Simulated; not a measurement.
**Worked example: self-consistent single point of Si (R3, 8 atoms in the cell) in the unnamed code**

Computed with PBEsol, default PAW files made with PBE (plane waves; the unnamed code).

Input as run:

Unnamed-code input:
```yaml
crystal:
  lattice:
    - [4.72737500, 2.72935100, 1.88965200]
    - [-4.72737500, 2.72935100, 1.88965200]
    - [0.00000000, -5.45870200, 1.88965200]
  atoms:
    - { symbol: Si, position: [0.01710000, 0.71491000, 0.51876000] }
    - { symbol: Si, position: [0.98290000, 0.28509000, 0.48124000] }
    - { symbol: Si, position: [0.51876000, 0.01710000, 0.71491000] }
    - { symbol: Si, position: [0.48124000, 0.98290000, 0.28509000] }
    - { symbol: Si, position: [0.71491000, 0.51876000, 0.01710000] }
    - { symbol: Si, position: [0.28509000, 0.48124000, 0.98290000] }
    - { symbol: Si, position: [0.72167000, 0.72167000, 0.72167000] }
    - { symbol: Si, position: [0.28715000, 0.28715000, 0.28715000] }
basis:
  ecutwfc: 420.0
kpoints:
  mp_grid: { grid: [6, 6, 6] }
hamiltonian:
  xc: pbesol
  pseudopotentials: { kind: paw }
scf:
  occupations: { method: gaussian, width: 0.1 }
output:
  forces: true
  eigenvalues: true
  stress: true
```

Output (repeated stretches shortened):

```
WARN dft: RAYON_NUM_THREADS=1 ignored (pool sized by the plan → 1); use --threads N
Pseudopotentials: kind: paw
Pseudopotential: Si, paw, valence charge 4
Crystal: 8 atoms, lattice volume = 146.289 Å³
Basis set: ecut = 420 eV, 2875 PW (Γ), exchange–correlation on 80×80×80 points (8 copies of the dense FFT grid, shifted against one another)
Bands: 24, of which v1, the nominal top of the filled ones, is band 16 counted from 1 (15 counted from 0)
Symmetry: 3 space group operations
Space group: R3 (ITA 146), of the structure as read, at distance tolerance 5.3e-5 Å
k-points: 40 of 216 (time reversal used)
PAW frozen core: Si, regenerated for the run's functional, and the local potential with it
Initial density: superposition of atomic densities (neutral atoms: chi_scale 0, normalization atom), corrected by the library's trained network
Initial wavefunctions: pseudopotential atomic-orbital guess
Eigensolver: davidson
Functional: x = pbesol(κ = 0.804, μ = 0.12345679012345678), c = pbesol(β = 0.046)
SCF iter   1: F=—  HF=-4970.976522 eV  |F-HF|=—  |Δ(HF+E_count)|=         —  Δρ=2.96e-3  dr2=1.42e-2  ethr=1.77e-3  ⟨swp⟩=7.0  Hψ=5613  notcnv=0
all-band conjugate gradients solve this SCF's bands
preconditioner: auto → Resta (q_TF=auto, 2.118 Å⁻¹)
SCF iter   2: F=—  HF=-4970.975149 eV  |F-HF|=—  |Δ(HF+E_count)|=   1.37e-3  Δρ=1.73e-3  dr2=4.85e-3  ethr=4.43e-5  ⟨swp⟩=1.6  Hψ=1447  notcnv=0
SCF iter   3: F=—  HF=-4970.974172 eV  |F-HF|=—  |Δ(HF+E_count)|=   9.77e-4  Δρ=1.55e-4  dr2=4.93e-5  ethr=1.51e-5  ⟨swp⟩=2.7  Hψ=1550  notcnv=0
SCF iter   4: F=—  HF=-4970.974162 eV  |F-HF|=—  |Δ(HF+E_count)|=   1.03e-5  Δρ=5.17e-5  dr2=3.91e-6  ethr=1.54e-7  ⟨swp⟩=2.8  Hψ=1450  notcnv=0
SCF iter   5: F=—  HF=-4970.974163 eV  |F-HF|=—  |Δ(HF+E_count)|=   8.47e-7  Δρ=1.13e-5  dr2=1.85e-7  ethr=1.22e-8  ⟨swp⟩=2.0  Hψ=1497  notcnv=0
SCF iter   6: F=-4970.974163 eV  HF=-4970.974163 eV  |F-HF|=2.84e-10  |Δ(HF+E_count)|=   6.63e-8  Δρ=1.46e-6  dr2=4.30e-9  ethr=3.13e-10  ⟨swp⟩=8.8  Hψ=4605  notcnv=0
SCF 1 converged in 6 iterations: F = -4970.974163 eV  dr2 = 4.30e-9
SCF converged after 6 iterations
Free energy (F): -4970.974163 eV
Harris-Foulkes:  -4970.974163 eV  (|F-HF|=2.84e-10)
Internal energy: -4970.973309 eV  (E = F + TS)
E sigma→0 (E₀):  -4970.973736 eV
Entropy (-TS):   -0.000854 eV (-0.107 meV/atom)
Fermi energy:    7.359906 eV
--- Per-component energies (eV) ---
  E_band       = 67.239700
  E_kinetic    = 320.257639
  E_local      = -143.812690  (includes V_loc(G=0)·N_el)
  E_nonlocal   = 206.436780
  E_hartree    = 38.927157
  E_xc         = -437.541051
  E_vxc        = -374.796887  (∫ρ·V_xc dr)
  E_paw        = -3990.401322  (= ΣΔE_a)
  E_vpaw       = -18.699653  (= ΣTr[D̂ρ^β])
  E_aug_tail   = 0.000048  (compensation charges beyond the density's cutoff)
  E_ewald      = -965.092354
  E_core_change = 0.252485  (= ΣΔE_core)
  E_smearing   = -0.000854  (= −TS)
  E_closure    = 0.000000  (closes the sum)
  Σ components = -4970.974163   (vs F -4970.974163, Δ=0.00e0)
--- Forces (eV/Å), atoms counted from 1 ---
  atom   1  Si    -0.05566714     0.06108924     0.08812782
  atom   2  Si     0.07894510    -0.05749026    -0.05944643
  atom   3  Si    -0.02507127    -0.07875378     0.08812782
  atom   4  Si     0.01031548     0.09711359    -0.05944643
  atom   5  Si     0.08073841     0.01766454     0.08812782
  atom   6  Si    -0.08926057    -0.03962333    -0.05944643
  atom   7  Si     0.00000000     0.00000000    -0.24686106
  atom   8  Si    -0.00000000    -0.00000000     0.16081649
  max |Σ_I F_I| component: 3.88e-7 eV/Å
--- Stress (GPa, compression-positive) ---
       -2.104980      -0.000000      -0.000000
        0.000000      -2.104980      -0.000000
       -0.000000      -0.000000      -2.580633
  P = ⅓ Tr σ = -2.2635 GPa (-22.635 kbar)
  The stress holds the Pulay correction. Without it, at fixed plane waves, as pw.x and ABINIT print it: P = -2.2912 GPa
--- Band table (eV; the first three rows and the last of 40) ---
  k-point 0: bands = ["-5.2560", "-0.8511", "-0.4796", "-0.4796", "-0.1691", "0.9474", "0.9474", "1.0381", "2.5499", "2.5499", "3.0825", "3.4023", "3.4023", "6.0566", "6.0566", "6.6106", "9.1056", "9.3497", "9.3497", "11.3514", "11.3514", "11.9291", [...]
  k-point 1: bands = ["-5.0894", "-1.3469", "-1.0086", "-0.6138", "-0.2960", "0.8077", "1.1176", "1.6683", "2.3306", "2.9151", "3.6865", "3.9379", "4.3651", "5.3944", "5.5775", "6.3808", "9.3618", "9.9050", "9.9996", "10.3624", "10.5935", "10.9697", [...]
  k-point 2: bands = ["-4.6065", "-2.5321", "-1.3729", "-0.9180", "-0.4413", "0.5213", "1.6147", "2.4778", "2.6104", "3.9152", "4.0524", "4.5812", "5.0202", "5.2534", "5.9202", "6.4147", "8.2499", "8.7382", "9.3398", "9.9390", "10.1965", "10.4929", [...]
  k-point 39: bands = ["-2.8536", "-2.8536", "-2.5484", "-1.8512", "-1.2979", "-1.2979", "3.1537", "4.0397", "4.0397", "4.0896", "4.5273", "4.5273", "5.0657", "5.4981", "7.5618", "7.5618", "9.1274", "9.7038", "10.0789", "10.0789", "10.1747", [...]
```

The run converged in 6 iterations.

The starting cell comes from a database of computed structures (which also holds hypothetical and non-ambient phases and stackings), without a prior relaxation at this level. Its lattice was rescaled by up to half a per cent. One atom was moved a little off its site on purpose. The unnamed code's pressure includes its estimate of the finite-basis (Pulay) stress.
